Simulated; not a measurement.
**OH on the 1x1 (101) surface of tetragonal ZrO2 (a metastable polymorph) (cut with top plane O), one in a 2x1 cell, started at the site 'over O at depth 1.5 Å'**

All values below come from r2SCAN, at the PBE geometry and the start's symmetry (plane waves to 500 eV, PAW).

Set-up: 38 atoms, 7.6 Å thick at the start under the adsorbate (thin: gaps and levels are the slab's own); mesh 3x3x1; 0.01 eV smearing; dipole correction on; single point; no symmetry held, on the structure that PBE left; spin-polarised, ending with about 1.0 μB a cell; orders that need a larger cell were not tried, no spin-orbit, no U, no dispersion correction. The program's check for a lower electronic state was not made. At the end it is bonded to Zr. In PBE it is, or lies within 0.03 eV of, the lowest of the starts that converged; the order may differ at this level.

```json
{
 "adsorption energy against H2O(g) − ½ H2(g) at the same level": "29.3 kcal/mol",
 "change_of_the_step_from_the_bottom_to_the_top_vacuum_level_against_the_clean_slab": "-0.094 eV",
 "height of the binding atom over the mean of the host atoms within 0.3 Å of the top one": "1.064 Å",
 "magnetic_moment_of_the_cell": "1.00 μB",
 "nearest_host_atoms_of_the_binding_atom": "Zr at 2.08 Å, O at 2.31 Å, O at 2.94 Å",
 "note": "in the relaxation the adsorbate left its starting site by 1.6 Å",
 "cost": "around 6 core-minutes (rough)"
}
```

A negative adsorption energy means that the adsorbate is more stable on the surface than in its reference.
